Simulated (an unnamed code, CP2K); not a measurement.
A CP2K input for a self-consistent single point of Li₂O (Fm-3m, 3 atoms in the cell) (DFT PBEsol, GPW, DZVP-MOLOPT-SR-GTH basis, GTH-PBE potentials (GTH_POTENTIALS)):

```
&GLOBAL
  PROJECT li2o
  RUN_TYPE ENERGY_FORCE
  PRINT_LEVEL LOW
&END GLOBAL
&FORCE_EVAL
  METHOD Quickstep
  STRESS_TENSOR ANALYTICAL
  &DFT
    BASIS_SET_FILE_NAME BASIS_MOLOPT
    POTENTIAL_FILE_NAME GTH_POTENTIALS
    &QS
      METHOD GPW
      EPS_DEFAULT 1E-10
    &END QS
    &MGRID
      CUTOFF 450
      REL_CUTOFF 50
      NGRIDS 5
    &END MGRID
    &SCF
      SCF_GUESS ATOMIC
      EPS_SCF 1E-6
      MAX_SCF 100
      ADDED_MOS 4
      &DIAGONALIZATION
        ALGORITHM STANDARD
      &END DIAGONALIZATION
      &MIXING
        METHOD BROYDEN_MIXING
        ALPHA 0.4
        NBUFFER 12
      &END MIXING
      &SMEAR ON
        METHOD FERMI_DIRAC
        ELECTRONIC_TEMPERATURE [K] 232.09
      &END SMEAR
    &END SCF
    &KPOINTS
      SCHEME MONKHORST-PACK 6 6 6
      GAMMA_CENTERED T
    &END KPOINTS
    &XC
      &XC_FUNCTIONAL
        &PBE
          PARAMETRIZATION PBESOL
        &END PBE
      &END XC_FUNCTIONAL
    &END XC
    &PRINT
      &MO
        EIGENVALUES T
        OCCUPATION_NUMBERS T
        NDIGITS 8
        FILENAME mo
        &EACH
          QS_SCF 0
        &END EACH
        ADD_LAST NUMERIC
      &END MO
      &MULLIKEN OFF
      &END MULLIKEN
    &END PRINT
  &END DFT
  &SUBSYS
    &CELL
      A 3.22551400 0.00000000 0.00000000
      B 1.61275700 2.79337700 0.00000000
      C 1.61275700 0.93112600 2.63362100
      PERIODIC XYZ
    &END CELL
    &COORD
      SCALED
      Li       0.75000000     0.75000000     0.75000000
      Li       0.25000000     0.25000000     0.25000000
      O        0.00000000     0.00000000     0.00000000
    &END COORD
    &KIND Li
      BASIS_SET DZVP-MOLOPT-SR-GTH-q3
      POTENTIAL GTH-PBE-q3
    &END KIND
    &KIND O
      BASIS_SET DZVP-MOLOPT-SR-GTH-q6
      POTENTIAL GTH-PBE-q6
    &END KIND
  &END SUBSYS
  &PRINT
    &FORCES ON
    &END FORCES
    &STRESS_TENSOR ON
    &END STRESS_TENSOR
  &END PRINT
&END FORCE_EVAL
```

**Question.** Translate this input to the unnamed code.

**Answer.** This is the input that was run; spellings and numerical settings could be chosen otherwise.

Unnamed-code input:
```yaml
# Li2O
crystal:
  lattice:
    - [0.00000000, 2.28078300, 2.28078300]
    - [2.28078300, 0.00000000, 2.28078300]
    - [2.28078300, 2.28078300, 0.00000000]
  atoms:
    - { symbol: Li, position: [0.75000000, 0.75000000, 0.75000000] }
    - { symbol: Li, position: [0.25000000, 0.25000000, 0.25000000] }
    - { symbol: O, position: [0.00000000, 0.00000000, 0.00000000] }
kpoints:
  mp_grid: { grid: [6, 6, 6] }
hamiltonian:
  xc: pbesol
  pseudopotentials: { paw: { folder: ./paw }, kind: paw }
scf:
  occupations: { method: fermi_dirac, width: 0.02 }
output:
  forces: true
  eigenvalues: true
  stress: true
```

Basis, cutoffs, solver keys and any potentials are the target program's own. This input uses DFT, PBEsol, plane waves, PAW files made with PBE. Both were run: pressure 1.85 GPa in CP2K and 0.58 in the unnamed code; gap on the mesh 5.134 eV in CP2K and 4.900 in the unnamed code. The unnamed code's pressure is the one without its finite-basis correction.

On the unnamed code: the starting cell comes from a database of computed structures (which also holds hypothetical and non-ambient phases and stackings), without a prior relaxation at this level. Its lattice was rescaled by a random factor within 2.5 % of one.

On CP2K: the starting cell comes from a database of computed structures (which also holds hypothetical and non-ambient phases and stackings), without a prior relaxation at this level. Its lattice was rescaled by a random factor within 2.5 % of one. Values carry the incompleteness of an atom-centred basis. The potentials were made for another functional than the one used.
